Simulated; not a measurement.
Terminations of the (100) surface of rock-salt TaC, measured from the surface 'clean 1x1'. Atoms come from or go to: Ag: fcc Ag, C: graphite, Cr: bcc Cr, antiferromagnetic, Hf: hcp Hf, Mg: hcp Mg, Mo: bcc Mo, N: ½ N2(g), O: ½ O2(g), Ru: hcp Ru, Sc: hcp Sc, Ta: bcc Ta, Ti: hcp Ti, V: bcc V, W: bcc W. ΔE is the energy of forming the row's surface from that one (negative: more stable at these reservoirs); the vacuum level's shift is aligned on the shared bottom. No zero-point or thermal terms. These are constructed structures in small cells; real faces may alloy, dewet or reconstruct in larger ones, and not all known structures of the face are among them. Slabs of six atomic planes, plus the added layer where there is one, Fermi-Dirac smearing of 0.1 eV. Bottom of the slabs: a bare face, its two planes held. Relaxed from the named starts with such symmetry as they have, on meshes of like density; energies extrapolated to zero smearing; no spin-orbit coupling, no U. Spin-polarised runs, if any, are marked in brackets, and their order is one that fits the cell; the others ran without spin. A dash marks a value that is undefined for that row (no clear gap, or no work function of a gapped slab) or was not read reliably on its mesh.

These are PBE (plane waves to 420 eV, PAW) values and carry that method's errors.

| surface | atoms added per 1x1 | ΔE per 1x1 (eV) | shift of the vacuum level (eV) | work function (eV) |
|---|---|---|---|---|
| N on all C sites of the top plane | -1 C, +1 N | -0.93 | -0.45 | 3.23 |
| Hf on half the Ta sites of the top plane, c(2x2) | +0.5 Hf, -0.5 Ta | -0.36 | -0.34 | 3.37 |
| a layer of Ag, one atom over each Ta | +1 Ag | 0.69 | 0.40 | 4.11 |
| Ti on all Ta sites of the top plane | -1 Ta, +1 Ti | -0.39 | 0.34 | 4.05 |
| V on all Ta sites of the top plane [spin start, no net moment] | -1 Ta, +1 V | 0.89 | 0.68 | 4.37 |
| Sc on all Ta sites of the top plane | +1 Sc, -1 Ta | ___ | -0.59 | 3.11 |
| a layer of Ru, one atom over each C | +1 Ru | 1.13 | 0.05 | 3.75 |
| N on all C sites of the second plane | -1 C, +1 N | -0.27 | 0.13 | 3.80 |
| a layer of W, one atom over each C | +1 W | ___ | 0.56 | 4.25 |
| Mo on all Ta sites of the top plane | +1 Mo, -1 Ta | ___ | 0.51 | 4.21 |
| Mg on all Ta sites of the second plane | +1 Mg, -1 Ta | 2.22 | 0.73 | 4.49 |
| top plane replaced by CrO [spin, 3.6 μB a cell] | -1 C, +1 Cr, +1 O, -1 Ta | -1.48 | -0.57 | 3.13 |

Question: What belongs in the gaps?

Answer: 
- Sc on all Ta sites of the top plane, ΔE per 1x1 (eV): -0.13
- a layer of W, one atom over each C, ΔE per 1x1 (eV): 1.95
- Mo on all Ta sites of the top plane, ΔE per 1x1 (eV): 1.51
